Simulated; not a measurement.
Levels about the gap of amorphous hafnia (Hf₁₈O₃₆) (54 atoms in a cell of 725 Å³, 8.68 g/cm³; zone centre alone, so wide bands show as single levels with stretches between that a denser mesh fills), at the geometry that PBE relaxed, where it gives 0.0 GPa on a denser mesh. The participation number counts the atoms over which a state spreads; weights are charges in smoothed Voronoi cells. The levels come from a single point, so bond lengths are those of that geometry. Method of the levels: PBE, scalar-relativistic without spin-orbit coupling. Sampling: the zone centre alone; Fermi-Dirac width 0.02 eV; no spin polarisation. At PBE the levels at the filled edge of the gap are localised (band-tail or defect states), and the nearest spread-out levels lie 4.3 eV apart at the zone centre.

It comes from a melt-quench run on a machine-learned potential (CHGNet), relaxed afterwards by DFT. O atoms were pushed apart under 1.9 Å during the dynamics, to hinder bonds among them. The hot cell started wider than the set density and was brought back towards it in steps. It is the lowest in DFT energy of 2 quenches. It is a model cell: composition and starting density were chosen by hand, and all elements were melted together. No dispersion term was used. A short ab initio anneal came between quench and relaxation. Its density started from a set value of 8.64 and ended at 8.68 g/cm³. The quench (nominally 480 K/ps over its main leg) was far faster than any real one, so the model tends to hold more defects than a real film. Values belong to this one cell and scatter from quench to quench. Volume and shape were free in the relaxation. On a 2×2×2 Γ-centred mesh force components of up to 0.15 eV/Å stay, since the relaxation ran on the zone centre alone.

| E - E(highest filled), eV | filling | participation number | largest on | weight O | weight Hf |
|---|---|---|---|---|---|
| -0.75 | filled | 19.4 | O, 2 neighbours | 0.94 | 0.06 |
| -0.66 | filled | 13.1 | O, 3 neighbours | 0.96 | 0.04 |
| -0.61 | filled | 23.1 | O, 3 neighbours | 0.95 | 0.05 |
| -0.53 | filled | 15.6 | O, 2 neighbours | 0.94 | 0.06 |
| -0.52 | filled | 11.2 | O, 3 neighbours | 0.95 | 0.05 |
| -0.37 | filled | 5.2 | O, 2 neighbours | 0.94 | 0.06 |
| 0.00 | filled | 5.1 | O, 2 neighbours | 0.95 | 0.05 |
| 3.73 | empty | 22.2 | Hf, 7 neighbours | 0.38 | 0.62 |
| 3.84 | empty | 30.4 | Hf, 6 neighbours | 0.41 | 0.59 |
| 4.06 | empty | 28.2 | Hf, 5 neighbours | 0.45 | 0.55 |
| 4.12 | empty | 24.7 | Hf, 7 neighbours | 0.39 | 0.61 |
| 4.18 | empty | 22.0 | Hf, 6 neighbours | 0.37 | 0.63 |
| 4.28 | empty | 31.3 | Hf, 6 neighbours | 0.36 | 0.64 |
| 4.38 | empty | 32.4 | Hf, 7 neighbours | 0.38 | 0.62 |

Most localised among these is the filled level at +0.00 eV, on a O atom, which has 2 neighbours (Hf 1.94 Å, Hf 1.95 Å).
